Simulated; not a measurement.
Defect: interstitial O in rock-salt TiN, neutral cell. The step: several atoms move together, O the farthest; the atom moves 2.11 Å along (0.50, 0.00, 0.00) of the unit cell; the moving atom starts with neighbours 4 N at 2.16; 4 Ti at 1.91 Å and ends with 4 N at 2.16; 4 Ti at 1.91 Å. DFT values are from the program (plane-wave PAW, 420 eV unless said) in a cell of 64 host sites, spin-restricted, static, with no finite-size correction. Sites that were not tried may lie lower. For the PBE band: the saddle point's order was not checked, and it lies on a symmetry element of the cell, where a band can be held. The 2×2×2 mesh is too coarse for this metallic cell, as the two PBE rows show, so the r2SCAN barrier on that mesh is not converged either and only compares with PBE on the same mesh.

```json
[
 {"Level": "CHGNet universal potential (has no charge state), its own band", "Forward barrier (eV)": "1.34", "Cost of the band or of the saddle's single point": "-"},
 {"Level": "PBE, a 2×2×2 k-point mesh shifted by half a step, band relaxed", "Forward barrier (eV)": "1.44", "Cost of the band or of the saddle's single point": "very roughly 3 core-hours"},
 {"Level": "PBE, a 4×4×4 k-point mesh shifted by half a step, same geometries", "Forward barrier (eV)": "1.81", "Cost of the band or of the saddle's single point": "about 16 core-minutes (a rough figure)"},
 {"Level": "r2SCAN at 500 eV, a 2×2×2 k-point mesh shifted by half a step, same geometries", "Forward barrier (eV)": "…", "Cost of the band or of the saddle's single point": "very roughly 5 core-minutes"}
]
```

**Question.** Some entries are withheld; supply them.

**Answer.** 
- r2SCAN at 500 eV, a 2×2×2 k-point mesh shifted by half a step, same geometries, Forward barrier (eV): 1.51

The program is an electronic-structure code.
